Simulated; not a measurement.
Base system: MgSe in the rock salt structure (space group Fm-3m, No. 225; a = 5.391 Å). Axes: x, y, z lie along the cube axes.

Level of theory: LDA, PAW, 420 eV (no spin-orbit coupling).

Strains are applied to the cell and any free atomic positions relax.

One change was made to it. Results:

The valence-band top at Γ (three highest levels, from the VBM) goes from 0.00, 0.00, 0.00 eV to 0.00, -0.03, -0.03 eV; the smallest direct gap drops by 0.05 eV to 2.55 eV; the band gap shrinks by 0.033 eV to 1.68 eV; the electron mass becomes 0.48 mₑ along k, 0.23 mₑ across (at X) (base: 0.49 mₑ along k, 0.23 mₑ across (at X)).

Question: What was done to the base?
A) uniaxial strain ε_zz = +1.00 %
B) uniaxial strain ε_zz = −2.50 %
C) uniaxial strain ε_zz = +0.50 %

Answer: C, uniaxial strain ε_zz = +0.50 %. For comparison, the valence-band top at Γ in the other runs: uniaxial strain ε_zz = −2.50 % gives 0.00, 0.00, -0.13 eV; uniaxial strain ε_zz = +1.00 % gives 0.00, -0.05, -0.05 eV.

Effective masses come from finite differences of ±0.01 Å⁻¹. Along k means along the line from Γ to the band edge. Whether these cells are dynamically stable was not tested.
